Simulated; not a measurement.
# By hand: energy of configuration A over configuration B

Subject: the energy of configuration A over configuration B. The value is E(A) − E(B).

A: a supercell of 128 sites of Si (diamond, Fd-3m) with two times Te on a Si site (3 Si at 2.58 Å); the closest two of these centres are 3.3 Å apart; spin state with PBE: run without spin.

B: a supercell of 128 sites of Si (diamond, Fd-3m) with two times Te on a Si site (4 Si at 2.68 Å); the closest two of these centres are 10.9 Å apart; spin state with PBE: run without spin.

The program with PAW potentials; structures come from PBE relaxations, nuclei static, no net charge. The program runs with its default PAW set. Other levels take these structures. The lattices are those relaxed with PBE, so at other levels the solids can be strained, which adds to the spread. Larger cells are relaxed from a start prepared with the learned potential CHGNet, on a coarser mesh till forces fall under 0.03 eV/Å, which some starts already meet. A dispersion term (D3(BJ), or D4 for r2SCAN) was computed beside these levels and is taken off wherever the name lacks it. The runs are scalar-relativistic, without spin-orbit coupling. Cell A has symmetry R-3m within 0.02 Å and got no random move, so less symmetric positions, which may lie lower, weren't tried. Cell B has symmetry P-43m within 0.02 Å and got no random move, so less symmetric positions, which may lie lower, weren't tried.

Total energies of the cells in eV, at zero smearing width. They compare only within one column; the weights balance every element.

| cell | atoms | weight | PBE | r2SCAN+D4 |
|---|---|---|---|---|
| A: Si:2 Te_Si | 128 | +1 | -94068.62539 | -94523.60338 |
| B: Si:2 Te_Si | 128 | −1 | -94068.19082 | -94522.98045 |

PBE: (-94068.62539) − (-94068.19082) = -0.435 eV.

r2SCAN+D4: (-94523.60338) − (-94522.98045) = -0.623 eV.

What follows from the PBE value: With equal degeneracies and no entropy terms, the ratio of A to B in equilibrium is exp(−ΔE/k_BT) with ΔE = -0.435 eV: 2.0×10^7 at 300 K and 160 at 1000 K.
